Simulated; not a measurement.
Start from AgBr in the rock salt structure (space group Fm-3m, No. 225; a = 5.8409 Å). Axes: x, y, z lie along the cube axes.

Method: PBE (PAW, no spin-orbit coupling).

Before the change:

- Valley order = Γ 0.69 eV; X along ⟨100⟩ 1.71 eV
- Volume per atom = 24.91 Å³
- Pressure = 0.00 GPa

The change: biaxial strain −0.52 %, plane normal [001], relaxed out of plane (Cartesian); in-plane vectors clamped, the third vector and the atoms free.

Q: How does this affect the valley order, volume per atom and pressure?

A: The valley order (the lowest conduction-band minima on the path, energy above the VBM, named in the base's zone) becomes Γ 0.65 eV; X along [100] 1.66 eV; X along [001] 1.67 eV (base: Γ 0.69 eV; X along ⟨100⟩ 1.71 eV); the volume per atom drops by 0.10 Å³ to 24.81 Å³; the pressure (mean of the normal stresses, compression positive) goes from zero to 0.17 GPa.

The levels and masses belong to the bands next to the band gap. Whether these cells are dynamically stable was not tested.
